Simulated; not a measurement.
Functionals compared on a 2x2 cell of the (111) surface of rock-salt TiN (cut with top plane Ti), in the program (plane waves, PAW). The structure was relaxed with PBE; the other rows are single points on it. Cutoff 420 eV (500 eV for r2SCAN).

Model: 28-atom slab, 7.2 Å thick at the start (thin: gaps and levels are the slab's own), 5x5x1 mesh, Fermi-Dirac 0.1 eV, dipole correction, 12 atoms held, the rest relaxed; start symmetry kept, larger cells not searched; no spin, no spin-orbit, no U. These notes are the PBE run's.

| functional | work function of the top face (eV) | rough cost of the single point |
|---|---|---|
| PBE | 4.64 | – |
| RPBE | ? | around 60 core-seconds (rough) |
| r2SCAN | 4.79 | around 100 core-seconds (rough) |

Q: What belongs in the gaps?

A: 
- RPBE, work function of the top face (eV): 4.53

The program is an electronic-structure code.
